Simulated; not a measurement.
**Ga2O3: element substitutions**

Take Ga2O3 (space group Cmcm, No. 63; a = 2.7887 Å, b = 9.2751 Å, c = 7.1494 Å; a cell from a computed database, its experimental status unchecked) as the base.

Each row replaces one element on all its sites; cell and atoms are relaxed.

The values are results of PBEsol, without spin-orbit coupling, not measurements.

| variant | band gap | shortest interatomic distance | density |
|---|---|---|---|
| base | 1.48 eV | 1.946 Å | 6.73 g/cm³ |
| Ga → Cr | zero | 1.918 Å | 5.51 g/cm³ |
| Ga → Zn | 1.23 eV | 1.524 Å | 5.89 g/cm³ |
| Ga → Al | 4.47 eV | 1.869 Å | 4.13 g/cm³ |

Whether these cells are dynamically stable was not tested. As relaxed here, Cr2O3 and Zn2O3 are hypothetical phases, not in the database extracts checked. For Al2O3 in this form, whether it has been made was not checked. No Hubbard U is applied and Cr2O3 was started and stayed ferromagnetic; an antiferromagnetic order may lie lower and have a gap. Zn2O3 changed shape markedly on relaxing, though it kept the space group: part of its oxygen paired up, and its 1.524 Å is an O–O bond as in peroxides, not a Zn–O distance. In the other rows the shortest distance is metal–oxygen.
